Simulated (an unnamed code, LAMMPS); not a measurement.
Crystalline Si, 1000 atoms, one frame of classical dynamics at 600 K, cell scaled from the potential's lattice parameter to the PBE one and held. Cell 27.35 × 27.35 × 27.35 Å, Si1000, 1000 atoms. Prepared with LAMMPS with modified Tersoff potential of Kumagai et al. (Si.tersoff.mod): 30 ps at 600 K at fixed volume, last frame. The 60 atoms nearest one atom, with forces from PBE, support functions at accuracy medium on the grid of 420 eV (unnamed code) on the whole cell:

```tsv
x (Å)	y	z	Fx (eV/Å)	Fy	Fz
0.000	0.000	0.000	-0.72	0.19	-0.94
1.394	1.339	1.308	0.10	0.06	-0.51
-1.508	-1.258	1.373	-0.55	0.45	-1.15
1.233	-1.264	-1.652	0.22	-0.07	0.78
-1.533	1.408	-1.361	-0.11	-1.07	-0.55
-0.070	2.551	2.639	0.44	1.02	0.51
-0.213	-2.608	2.604	1.56	-1.41	0.45
2.633	-2.641	-0.203	0.03	0.93	0.48
2.717	-0.060	2.596	0.12	0.00	0.98
-2.824	-2.593	-0.157	-0.18	-0.44	0.14
2.589	2.876	-0.086	0.30	-0.71	0.08
2.697	0.151	-2.921	-0.08	-0.54	-0.51
-0.347	2.650	-2.955	0.83	-0.09	0.27
-0.157	-2.738	-2.894	-0.08	-0.72	-0.01
-2.948	0.021	2.754	0.23	0.23	-1.33
-3.047	2.649	-0.068	0.89	0.46	0.14
-2.884	0.026	-2.916	0.20	-0.24	0.16
1.050	3.910	-1.493	0.82	-0.19	-0.78
-1.415	3.899	1.252	-0.37	-0.13	-0.75
1.279	-3.988	1.127	-0.93	0.28	1.15
1.251	-1.370	4.065	-0.02	0.26	-1.20
-1.529	1.360	4.022	0.15	-0.20	-0.42
3.966	1.575	-1.522	0.09	-0.46	0.17
4.157	-1.430	1.303	-1.06	0.75	-1.03
1.165	1.385	-4.322	0.01	-0.48	0.96
-4.365	1.224	1.237	0.15	0.39	-0.10
-1.671	-4.126	-1.586	1.53	0.97	0.91
-4.290	-1.311	-1.502	0.94	-1.21	-1.40
-1.631	-1.566	-4.271	0.32	1.20	0.34
-0.126	5.283	-0.172	-1.13	0.73	0.22
-0.206	-0.025	5.319	0.30	-0.04	0.23
5.332	0.171	-0.107	-0.16	-0.36	-0.27
-0.198	-5.338	-0.074	0.01	0.34	-0.95
-0.128	-0.167	-5.481	-0.61	0.46	-0.75
-5.631	0.003	-0.361	-0.99	0.27	1.98
3.897	-4.050	-1.456	0.52	-0.46	-0.50
1.369	4.053	4.030	-1.08	0.05	-0.82
4.073	1.393	4.007	0.27	-1.03	-0.64
-1.455	-4.155	3.932	0.55	-0.23	-0.47
-4.180	-1.431	3.988	-0.64	-0.29	0.21
-4.175	-4.085	1.148	-0.74	0.81	0.25
4.079	4.176	1.246	-0.62	0.26	0.12
1.250	-4.092	-4.315	0.05	0.61	0.56
-4.309	4.083	-1.487	-0.05	-0.95	-0.02
-1.610	4.076	-4.291	-0.41	0.15	-0.34
4.146	-1.380	-4.343	-0.65	0.77	1.56
-4.228	1.344	-4.417	-0.02	-0.33	-0.21
2.528	5.180	-2.806	-0.69	2.20	0.21
-2.729	5.368	2.453	-1.16	0.77	0.59
2.768	-2.666	5.258	-0.26	-0.91	-0.59
2.645	2.665	5.328	-0.33	-0.22	0.82
2.411	-5.481	2.624	1.05	0.74	-0.58
-2.763	-2.814	5.223	-0.60	0.47	1.15
2.565	-5.382	-2.829	-0.64	0.26	0.40
5.415	2.769	2.584	-0.74	0.32	0.59
-2.864	2.707	5.310	-0.03	0.44	0.47
5.393	-2.855	2.617	0.39	0.12	-0.65
5.311	-2.798	-2.844	1.08	0.58	-0.46
2.648	5.487	2.672	0.30	0.72	-0.37
-2.933	-5.387	2.604	0.12	-0.81	0.16
```
